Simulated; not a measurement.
Response to strain in KTaO3

Consider KTaO$_{3}$ in the cubic perovskite structure (space group Pm-3m, No. 221; a = 3.990 Å). Axes: x, y, z lie along the cube axes.

Strains are applied to the cell; under biaxial strain the out-of-plane vector relaxes too, while under uniaxial strain the other cell strains are held at zero. Symmetry keeps the atoms at their centrosymmetric sites, so polar off-centring, which tension can favour in this incipient ferroelectric, is left out.

Method: r2SCAN (plane waves to 500 eV, PAW, no spin-orbit coupling).

Notes on the quantities. pressure: mean of the normal stresses, compression positive; energy relative to the base: free energy F.

```csv
case,pressure,energy relative to the base,volume per atom
base,0.01 GPa,0 meV/atom,12.71 Å³
"biaxial strain −1.65 %, plane normal [001], relaxed out of plane",6.24 GPa,+12 meV/atom,12.37 Å³
"biaxial strain −0.97 %, plane normal [001], relaxed out of plane",3.53 GPa,+4.0 meV/atom,12.50 Å³
uniaxial strain ε_yy = +4.86 %,-8.18 GPa,+37 meV/atom,13.32 Å³
uniaxial strain ε_zz = +5.55 %,-9.06 GPa,+47 meV/atom,13.41 Å³
tensor shear ε_yz = +2.79 %,0.14 GPa,+13 meV/atom,12.70 Å³
tensor shear ε_xz = +3.87 %,0.26 GPa,+26 meV/atom,12.69 Å³
tensor shear ε_xz = +0.80 %,0.02 GPa,+1.1 meV/atom,12.70 Å³
```

Whether these cells are dynamically stable was not tested.

The program is a quantum-chemistry and plane-wave code.
